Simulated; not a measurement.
# One structure in several materials: (110) film, 1 layers, bare

The numbers are results of PBE (plane waves to 420 eV, PAW), not measurements.

Model cells with vacuum, each cut from its own PBE crystal and run as a single point, without relaxation; smallest surface cell, one atom thick. Spin was allowed only where a name says so.

Scalar-relativistic, no spin-orbit coupling.

```json
[
 {"material": "Ba (bcc)", "work function (eV)": "2.24"},
 {"material": "Li (bcc)", "work function (eV)": "3.32"},
 {"material": "Mo (bcc), spin-polarised, net moment 0.0 μB", "work function (eV)": "___"},
 {"material": "K (bcc)", "work function (eV)": "2.45"},
 {"material": "Fe (bcc), spin-polarised, net moment 2.9 μB", "work function (eV)": "4.51"},
 {"material": "Na (bcc)", "work function (eV)": "2.91"},
 {"material": "Ta (bcc), spin-polarised, net moment 0.0 μB", "work function (eV)": "4.77"},
 {"material": "Nb (bcc), spin-polarised, net moment 0.0 μB", "work function (eV)": "___"},
 {"material": "W (bcc), spin-polarised, net moment 0.0 μB", "work function (eV)": "5.30"}
]
```

**Question.** Fill in the missing entries.

**Answer.** 
- Mo (bcc), spin-polarised, net moment 0.0 μB, work function (eV): 5.06
- Nb (bcc), spin-polarised, net moment 0.0 μB, work function (eV): 4.61
